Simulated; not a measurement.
wurtzite ZnS, (10-10) cell, strained to GaP (ZnS held in this type, which need not be the stable form; held in plane at the lattice of GaP): strain +0.96 and +1.43 % in plane, -0.88 % along the normal after relaxing.

```yaml
crystal:
  lattice:
    - [3.88195, 0.00000, 0.00000]
    - [0.00000, 6.39576, 0.00000]
    - [0.00000, 0.00000, 6.60130]
  atoms:
    - { symbol: Zn, position: [0.00000, 0.00178, 0.99993] }
    - { symbol: S, position: [0.00000, 0.37422, 0.00234] }
    - { symbol: Zn, position: [0.50000, 0.50178, 0.16673] }
    - { symbol: S, position: [0.50000, 0.87422, 0.16432] }
    - { symbol: Zn, position: [0.50000, 0.00178, 0.49993] }
    - { symbol: S, position: [0.50000, 0.37422, 0.50234] }
    - { symbol: Zn, position: [0.00000, 0.50178, 0.66673] }
    - { symbol: S, position: [0.00000, 0.87422, 0.66432] }
```

Levels used, each named beside its values: PBE (plane waves to 420 eV, PAW); PBE with spin-orbit coupling (plane waves to 420 eV, PAW); HSE06 (plane waves to 420 eV, PAW); HSE06 with spin-orbit coupling (plane waves to 420 eV, PAW). Geometries and values that name no level are of the first. Values not marked SOC have no spin–orbit coupling; PBE gaps are too small against experiment. Its k-point mesh 8×5×5, Fermi–Dirac width 0.01 eV. HSE06 ran on meshes of its own (5×3×3, 4×3×3); its edges and gaps are taken over the mesh and over extra points off it, mostly where PBE has its edges.

All levels ran on one geometry.

| level | mesh | gap (eV) | valence edge over the mean potential (eV) | conduction edge (eV) |
|---|---|---|---|---|
| PBE | 8×5×5 | 1.94 | 2.12 | 4.06 |
| HSE06 | 5×3×3 | (withheld) | (withheld) | (withheld) |
| PBE+SOC | 8×5×5 | 1.93 | 2.13 | 4.06 |
| HSE06+SOC | 4×3×3 | (withheld) | (withheld) | (withheld) |

### Question
Complete the blanks.

### Answer

- HSE06, gap (eV): 3.14
- HSE06, valence edge over the mean potential (eV): 1.40
- HSE06, conduction edge (eV): 4.54
- HSE06+SOC, gap (eV): 3.13
- HSE06+SOC, valence edge over the mean potential (eV): 1.41
- HSE06+SOC, conduction edge (eV): 4.54
